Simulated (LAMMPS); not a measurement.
Melting line of SiC (zinc blende) by solid-liquid coexistence.

All values are model results, not measurements: classical MD, pair style gw, file SiC.gw; code LAMMPS.

| P (GPa) | melting point | enthalpy of fusion | solid | liquid |
|---|---|---|---|---|
| 0 | 3090 ± 62 K | 0.47 eV/atom | 10.62 Å³/atom | 11.88 Å³/atom |
| 2 | 3050 ± 61 K | 0.45 eV/atom | 10.52 Å³/atom | 11.32 Å³/atom |
| 5 | 3190 ± 64 K | 0.45 eV/atom | 10.38 Å³/atom | 10.91 Å³/atom |

Caution: at ambient pressure real SiC sublimes or decomposes before or as it melts, so this liquid is the model's.

Caution: the error of the potential's melting point is set to 2 % at least, a picked allowance for cell size and run length.

Compare the slope of the melting line with the Clausius-Clapeyron value from the lowest pressure. T ΔV/ΔH = 3088 K × 1.26 Å³ / 0.465 eV = 52 K/GPa (1 eV/Å³ = 160.2 GPa); the first two rows give -17 K/GPa. The two slopes disagree, but the fall between these rows is smaller than the error of either melting point, so even its sign isn't settled.
